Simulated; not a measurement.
System: cubic perovskite BaZrO3. Method: PBE-D4 (PAW).

Numerical settings: plane-wave cutoff 520 eV, 8×8×8 k mesh, Fermi–Dirac smearing 0.01 eV, scalar-relativistic PAW data made under PBE.

Properties against volume:

```
V (Å³/atom)  P (GPa)  direct gap at Γ (eV)  smallest gap on the k mesh (eV)
-----------  -------  --------------------  -------------------------------
13.998         10.90                 3.480                            3.354
14.296          6.87                 3.465                            3.308
14.594          3.25                 3.446                            3.261
14.892          0.00                 3.423                            3.214
15.190         -2.91                 3.397                            3.167
15.488         -5.53                 3.369                            3.120
15.786         -7.88                 3.338                            3.073
```

The fundamental gap (3.21 eV at the equilibrium volume, with added k points) lies elsewhere than Γ–Γ.

Measured, for comparison: band gap 5.3 eV (temperature not stated, no zero-point or thermal correction, first of three measured values (5.3, 4.86, 4.8); as tabulated in Lindman et al. (2015), arXiv:1503.06612).

Spin–orbit coupling is not included.

The program is an electronic-structure code.
